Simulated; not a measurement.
**A computed series for ZnSe: point defects**

Start from a 16-atom supercell of ZnSe in the zinc blende structure (space group F-43m, No. 216) at its relaxed geometry.

```
CELL_PARAMETERS angstrom
      0.00000     5.63351     5.63351
      5.63351     0.00000     5.63351
      5.63351     5.63351     0.00000
ATOMIC_POSITIONS crystal
  Se 0.37500 0.37500 0.37500
  Se 0.37500 0.37500 0.87500
  Se 0.37500 0.87500 0.37500
  Se 0.37500 0.87500 0.87500
  Se 0.87500 0.37500 0.37500
  Se 0.87500 0.37500 0.87500
  Se 0.87500 0.87500 0.37500
  Se 0.87500 0.87500 0.87500
  Zn 0.00000 0.00000 0.00000
  Zn 0.00000 0.00000 0.50000
  Zn 0.00000 0.50000 0.00000
  Zn 0.00000 0.50000 0.50000
  Zn 0.50000 0.00000 0.00000
  Zn 0.50000 0.00000 0.50000
  Zn 0.50000 0.50000 0.00000
  Zn 0.50000 0.50000 0.50000
```

One neutral defect a cell, atoms relaxed at fixed cell.

The values are results of PBEsol (PAW; 420 eV plane waves; no spin-orbit coupling), not measurements.

```csv
variant,largest displacement of a host atom from its site in the perfect cell,pressure,energy gained by relaxation
perfect supercell,–,0.0 GPa,–
"Pb on a Se site, symmetric start",0.14 Å,2.5 GPa,0.36 eV
"Te on a Se site, symmetric start",0.10 Å,2.0 GPa,0.21 eV
"Ge on a Se site, symmetric start",0.01 Å,0.1 GPa,0.00 eV
```

Other magnetic orders, which the real material may have, were not ruled out. In so small a cell the defect repeats every few ångströms: this is an ordered compound, not a dilute defect. The mesh was chosen for an insulator and is coarse for the gapless case. The defect started on the symmetric site and kept its symmetry, so it may sit on a saddle. Starting moments died away, wholly or in part, for Te on a Se site; another magnetic solution may exist.
